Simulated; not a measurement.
A calculation on Si (Ia-3, No. 206; start COD 9011056; another form than the element's usual one) returned lattice constant a 6.568 Å, cohesive energy 5.17 eV/atom.

### Question
Which level of theory produced these numbers?
A) LDA
B) PBE
C) PBE-D3(BJ)
D) r²SCAN+rVV10

### Answer
A, LDA

The others give: PBE 6.659 Å, 4.40 eV/atom; r²SCAN+rVV10 6.635 Å, 4.64 eV/atom; PBE-D3(BJ) 6.583 Å, 4.75 eV/atom.

Unless a cell is named, each level is at its own relaxed cell (LDA 17.71, PBE 18.45, PBE-D3(BJ) 17.83, r²SCAN+rVV10 18.25 Å³/atom).

Caveats: the relaxation could not lower the start's symmetry, so the cell can be a saddle point above a distorted one (PBE, r²SCAN+rVV10, PBE-D3(BJ), LDA). The program's density-functional and Hartree–Fock values are scalar-relativistic unless marked +SOC, with PAW data made under PBE.
